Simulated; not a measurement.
Consider the surface energy of the Au(111) slab, the mean of its two faces. Reaction: 16 Au (fcc) → cell A.

Cell A: a slab of Au (fcc, Fm-3m) cut along (111), 16 atoms, hexagonal cell of 2.94 Å (7.5 Å²), symmetry P-3m1 within 0.02 Å, 36.0 Å thick under 16 Å of vacuum, in-plane vectors held at the crystal's; planes from bottom to top: Au × 16; all atoms within 0.5 Å of the crystal's sites, in a cell too small to show a reconstruction; spin state with PBE: run without spin, k-point mesh 18×18×1.
```
CELL_PARAMETERS angstrom
      2.94022     0.00000     0.00000
      1.47011     2.54630     0.00000
      0.00000     0.00000    52.01017
ATOMIC_POSITIONS crystal
  Au 0.00000 0.00000 0.15398
  Au 0.33333 0.33333 0.20062
  Au 0.66667 0.66667 0.24651
  Au 0.00000 0.00000 0.29251
  Au 0.33333 0.33333 0.33862
  Au 0.66667 0.66667 0.38470
  Au 0.00000 0.00000 0.43084
  Au 0.33333 0.33333 0.47693
  Au 0.66667 0.66667 0.52307
  Au 0.00000 0.00000 0.56916
  Au 0.33333 0.33333 0.61530
  Au 0.66667 0.66667 0.66138
  Au 0.00000 0.00000 0.70749
  Au 0.33333 0.33333 0.75349
  Au 0.66667 0.66667 0.79938
  Au 0.00000 0.00000 0.84602
```

Reference: Au (fcc, Fm-3m), 1 atom in the cell, the relaxed perfect crystal repeated, atoms not moved again, k-point mesh 18×18×19 on the run's own vectors.

Computed with an electronic-structure code (plane waves, PAW), the program's default PAW set, cutoff 420 eV, 500 eV for r2SCAN. The structures are at rest with PBE, within the held lattices; other levels are single points on them. Neutral cells; Fermi-Dirac smearing of at most 0.10 eV in the solids, energies taken to zero width. The lattices are those relaxed with PBE, so at other levels the solids can be strained, which adds to the spread. A dispersion term (D3(BJ), or D4 for r2SCAN) was computed beside these levels and is taken off wherever the name lacks it. Static lattices, no vibrational contributions. Cells are local rest points, mostly with their start's symmetry. The runs are scalar-relativistic, without spin-orbit coupling. Values are for these cell sizes.

**Question.** Predict the value from PBE.

**Answer.** 0.73 J/m², for 16 Au (fcc) → cell A.

**Question.** What do the other levels give, and how wide is the spread?

**Answer.** 
```csv
Functional,value (J/m²),less PBE
PBE+D3(BJ),1.38,0.65
r2SCAN+D4,1.16,0.43
```

The levels shown span 0.65 J/m², from PBE (0.73) to PBE+D3(BJ) (1.38).

The program is an electronic-structure code.
